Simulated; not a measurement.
**TiS2 (1×1) on TaS2 (1×1), started at antiparallel, no shift (TaS2 trigonal-prismatic (1H); TiS2 octahedral (1T); facing atoms over hollows or bridges; layers strained to one cell)**

Calculation: PBE+D3(BJ) (plane waves to 420 eV, PAW). No spin–orbit coupling; the runs are not spin-polarised. Its k-point mesh 15×15×1, Fermi–Dirac width 0.05 eV. A dipole correction is on.

| Property | Result |
|---|---|
| gap between facing atomic planes | 2.83 Å |
| step of the vacuum level across the stack (top less bottom) | -0.13 eV |
| in-plane strain of TiS2 against the same sheet relaxed alone | -1.8 % |
| interaction energy of the frozen layers | -32.4 meV/Å² |
| interaction energy without the D3 term at this geometry | +5.0 meV/Å² |
| work functions of the lower and upper faces | 5.94 and 5.81 eV |

```yaml
crystal:
  lattice:
    - [3.31285, 0.00000, 0.00000]
    - [-1.65642, 2.86901, 0.00000]
    - [0.00000, 0.00000, 27.10000]
  atoms:
    - { symbol: S, position: [0.66667, 0.33333, 0.33708] }
    - { symbol: Ta, position: [0.33333, 0.66667, 0.39493] }
    - { symbol: S, position: [0.66667, 0.33333, 0.45255] }
    - { symbol: S, position: [0.33333, 0.66667, 0.55681] }
    - { symbol: Ti, position: [0.00000, 0.00000, 0.61015] }
    - { symbol: S, position: [0.66667, 0.33333, 0.66398] }
```
